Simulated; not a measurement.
A frame of ab initio MD of amorphous In$_{38}$O$_{57}$H on the last leg of its preparation, 872 fs into this leg, kinetic temperature 486 K, at a set volume. The leg lasts 0.9 ps and starts with fresh velocities, so the frame isn't in equilibrium. It is a model cell: composition and starting density were chosen by hand, and all elements were melted together. Formal charges leave 1 electron over.

```yaml
crystal:
  lattice:
    - [11.18326, 0.00000, 0.00000]
    - [0.00000, 11.18326, 0.00000]
    - [0.00000, 0.00000, 11.18326]
  atoms:
    - { symbol: In, position: [0.87314, 0.46285, 0.38398] }
    - { symbol: In, position: [0.26935, 0.36169, 0.86498] }
    - { symbol: In, position: [0.53039, 0.45441, 0.79981] }
    - { symbol: In, position: [0.86491, 0.22008, 0.17690] }
    - { symbol: In, position: [0.80863, 0.67567, 0.57563] }
    - { symbol: In, position: [0.25638, 0.10690, 0.04776] }
    - { symbol: In, position: [0.33443, 0.12075, 0.41972] }
    - { symbol: In, position: [0.00836, 0.86757, 0.79400] }
    - { symbol: In, position: [0.81455, 0.29796, 0.63978] }
    - { symbol: In, position: [0.36448, 0.85113, 0.18787] }
    - { symbol: In, position: [0.58656, 0.68076, 0.14575] }
    - { symbol: In, position: [0.42329, 0.39237, 0.10750] }
    - { symbol: In, position: [0.18280, 0.33938, 0.29785] }
    - { symbol: In, position: [0.07166, 0.01355, 0.26035] }
    - { symbol: In, position: [0.52443, 0.10358, 0.17867] }
    - { symbol: In, position: [0.57178, 0.35087, 0.36191] }
    - { symbol: In, position: [0.00573, 0.45383, 0.76822] }
    - { symbol: In, position: [0.07532, 0.50371, 0.06183] }
    - { symbol: In, position: [0.23412, 0.83076, 0.48955] }
    - { symbol: In, position: [0.73368, 0.96037, 0.71581] }
    - { symbol: In, position: [0.55455, 0.89209, 0.43544] }
    - { symbol: In, position: [0.76676, 0.42360, 0.03274] }
    - { symbol: In, position: [0.31167, 0.69873, 0.88426] }
    - { symbol: In, position: [0.31380, 0.42794, 0.56113] }
    - { symbol: In, position: [0.79532, 0.67688, 0.88857] }
    - { symbol: In, position: [0.82825, 0.94420, 0.01121] }
    - { symbol: In, position: [0.06864, 0.76905, 0.11155] }
    - { symbol: In, position: [0.12034, 0.61250, 0.34550] }
    - { symbol: In, position: [0.99269, 0.16800, 0.89330] }
    - { symbol: In, position: [0.25407, 0.99522, 0.74776] }
    - { symbol: In, position: [0.52150, 0.92462, 0.93453] }
    - { symbol: In, position: [0.74002, 0.12693, 0.42155] }
    - { symbol: In, position: [0.51306, 0.74899, 0.68663] }
    - { symbol: In, position: [0.66198, 0.19528, 0.89943] }
    - { symbol: In, position: [0.82156, 0.83402, 0.32391] }
    - { symbol: In, position: [0.97529, 0.01053, 0.52468] }
    - { symbol: In, position: [0.42919, 0.62179, 0.38635] }
    - { symbol: In, position: [0.50463, 0.18705, 0.64396] }
    - { symbol: O, position: [0.91319, 0.52828, 0.92348] }
    - { symbol: O, position: [0.40769, 0.86932, 0.80407] }
    - { symbol: O, position: [0.68721, 0.84315, 0.86993] }
    - { symbol: O, position: [0.26463, 0.56579, 0.45211] }
    - { symbol: O, position: [0.64779, 0.84339, 0.59557] }
    - { symbol: O, position: [0.74971, 0.33911, 0.44576] }
    - { symbol: O, position: [0.18664, 0.11827, 0.87522] }
    - { symbol: O, position: [0.41853, 0.00599, 0.05771] }
    - { symbol: O, position: [0.87818, 0.74999, 0.73578] }
    - { symbol: O, position: [0.40035, 0.61042, 0.74545] }
    - { symbol: O, position: [0.68222, 0.19910, 0.24650] }
    - { symbol: O, position: [0.73605, 0.79510, 0.16096] }
    - { symbol: O, position: [0.40783, 0.31849, 0.70328] }
    - { symbol: O, position: [0.69393, 0.59885, 0.02449] }
    - { symbol: O, position: [0.35555, 0.05973, 0.61157] }
    - { symbol: O, position: [0.42966, 0.24674, 0.26128] }
    - { symbol: O, position: [0.65723, 0.03078, 0.02563] }
    - { symbol: O, position: [0.01891, 0.60324, 0.19568] }
    - { symbol: O, position: [0.99255, 0.85021, 0.26048] }
    - { symbol: O, position: [0.94575, 0.79928, 0.97205] }
    - { symbol: O, position: [0.07849, 0.00845, 0.66958] }
    - { symbol: O, position: [0.24588, 0.45821, 0.16540] }
    - { symbol: O, position: [0.25278, 0.28441, 0.46392] }
    - { symbol: O, position: [0.69534, 0.96898, 0.34472] }
    - { symbol: O, position: [0.52577, 0.49778, 0.23089] }
    - { symbol: O, position: [0.50689, 0.75386, 0.29787] }
    - { symbol: O, position: [0.80137, 0.63531, 0.39646] }
    - { symbol: O, position: [0.93767, 0.07053, 0.08149] }
    - { symbol: O, position: [0.94364, 0.14419, 0.35330] }
    - { symbol: O, position: [0.23722, 0.76529, 0.30052] }
    - { symbol: O, position: [0.88749, 0.47823, 0.61052] }
    - { symbol: O, position: [0.55449, 0.16191, 0.47619] }
    - { symbol: O, position: [0.41319, 0.78654, 0.52458] }
    - { symbol: O, position: [0.18436, 0.94277, 0.12173] }
    - { symbol: O, position: [0.18416, 0.99402, 0.42610] }
    - { symbol: O, position: [0.18575, 0.46347, 0.73329] }
    - { symbol: O, position: [0.08295, 0.34540, 0.94086] }
    - { symbol: O, position: [0.88756, 0.01096, 0.83976] }
    - { symbol: O, position: [0.86689, 0.40710, 0.18972] }
    - { symbol: O, position: [0.33396, 0.25896, 0.00844] }
    - { symbol: O, position: [0.57732, 0.07707, 0.78771] }
    - { symbol: O, position: [0.87801, 0.86423, 0.49202] }
    - { symbol: O, position: [0.44869, 0.76278, 0.03665] }
    - { symbol: O, position: [0.07668, 0.74208, 0.51573] }
    - { symbol: O, position: [0.39225, 0.49176, 0.92818] }
    - { symbol: O, position: [0.64346, 0.31109, 0.72972] }
    - { symbol: O, position: [0.97651, 0.26930, 0.72012] }
    - { symbol: O, position: [0.04913, 0.44535, 0.39741] }
    - { symbol: O, position: [0.83342, 0.25331, 0.97579] }
    - { symbol: O, position: [0.18083, 0.80862, 0.78001] }
    - { symbol: O, position: [0.80917, 0.10450, 0.60361] }
    - { symbol: O, position: [0.18431, 0.66219, 0.00810] }
    - { symbol: O, position: [0.65427, 0.60596, 0.73402] }
    - { symbol: O, position: [0.60205, 0.36187, 0.97756] }
    - { symbol: O, position: [0.16618, 0.17201, 0.21566] }
    - { symbol: O, position: [0.42370, 0.00311, 0.31440] }
    - { symbol: O, position: [0.49320, 0.48139, 0.48959] }
    - { symbol: H, position: [0.09857, 0.69035, 0.58816] }
```

The numbers are results of PBE, scalar-relativistic without spin-orbit coupling (plane waves to 420 eV, PAW), not measurements. Sampling: the zone centre alone; Fermi-Dirac width 0.1 eV; no spin polarisation, though the count of electrons is odd. One k-point is coarse where levels lie close to the Fermi energy, as here: forces can move by some tenths of an eV/Å on a denser mesh.

Task: What forces act on the atoms?

Result: 
```tsv
atom	Fx	Fy	Fz
In1	-0.84	0.07	-0.33
In2	-0.72	-0.70	-0.28
In3	0.54	1.44	-0.44
In4	0.06	-1.29	0.28
In5	0.12	-0.29	1.47
In6	-1.67	-1.13	1.13
In7	-0.80	0.56	1.10
In8	0.61	-0.26	-0.02
In9	-0.68	1.10	-0.43
In10	-1.53	0.77	-0.29
In11	1.08	-0.66	-0.73
In12	-0.34	0.58	-0.57
In13	-0.26	-0.34	0.01
In14	0.46	1.49	-0.16
In15	1.76	0.22	0.56
In16	-0.27	-0.10	0.18
In17	-0.30	-0.59	-0.11
In18	1.03	-1.92	-2.15
In19	0.80	0.20	-0.50
In20	0.15	0.12	0.89
In21	-1.20	0.48	-0.47
In22	0.59	1.99	-0.40
In23	0.11	-0.13	-0.31
In24	0.12	-0.08	2.35
In25	-0.77	0.21	-0.34
In26	-1.90	-1.39	0.64
In27	0.64	1.02	-0.57
In28	0.45	0.75	0.83
In29	0.46	0.92	-0.74
In30	-0.16	-0.70	-0.01
In31	1.93	-0.68	-0.63
In32	0.44	1.39	-0.25
In33	-0.07	-1.25	1.10
In34	0.43	0.60	0.90
In35	-0.33	-1.95	-1.51
In36	0.88	1.41	-0.33
In37	-0.65	-1.49	0.70
In38	0.59	-1.85	1.29
O39	0.16	-0.42	-0.09
O40	-0.21	-0.38	-0.46
O41	0.04	0.36	-0.19
O42	0.07	0.49	-0.24
O43	0.04	-0.11	-0.38
O44	-0.41	-0.95	0.39
O45	-0.62	-0.38	-0.22
O46	-0.93	0.78	1.38
O47	-0.14	-0.25	-1.18
O48	0.44	0.39	-1.01
O49	-0.09	0.43	-0.30
O50	0.45	0.79	-0.14
O51	-2.20	2.83	1.22
O52	0.15	-0.89	-0.49
O53	0.92	0.49	-0.98
O54	0.32	0.99	-0.19
O55	-0.39	1.42	0.40
O56	-0.86	1.22	0.47
O57	-0.12	-0.14	-0.04
O58	-0.33	0.25	-0.25
O59	-0.09	-0.67	0.66
O60	-0.68	-0.27	0.81
O61	0.15	-0.52	-0.67
O62	-0.97	-0.30	-0.16
O63	0.02	0.43	0.01
O64	0.45	1.38	-0.31
O65	-0.25	0.51	0.10
O66	1.31	0.87	1.11
O67	-0.83	-0.97	0.37
O68	0.44	-0.61	0.26
O69	-0.13	0.91	0.18
O70	0.26	0.18	-1.32
O71	0.21	0.00	-0.58
O72	0.61	-0.93	-0.29
O73	-1.06	0.79	-0.31
O74	0.62	0.11	-1.00
O75	0.38	0.81	0.41
O76	-0.52	0.29	-0.40
O77	0.21	-0.56	0.37
O78	1.62	1.36	-0.40
O79	0.34	-0.91	-0.56
O80	-0.56	-0.27	1.18
O81	-0.11	-0.02	0.47
O82	0.44	-2.17	1.39
O83	0.08	-0.50	1.32
O84	1.11	-0.50	0.07
O85	-0.15	-0.24	1.16
O86	1.41	-0.54	-0.43
O87	-0.69	-0.09	-0.41
O88	0.44	0.39	-0.12
O89	-0.34	-0.41	-0.69
O90	-0.79	-0.46	0.48
O91	0.09	0.26	0.04
O92	-1.02	-0.93	-0.10
O93	0.25	0.19	-0.21
O94	1.10	-1.94	-0.55
O95	0.10	-0.96	-0.12
H96	-0.51	0.85	-1.33
```
(forces in eV/Å)
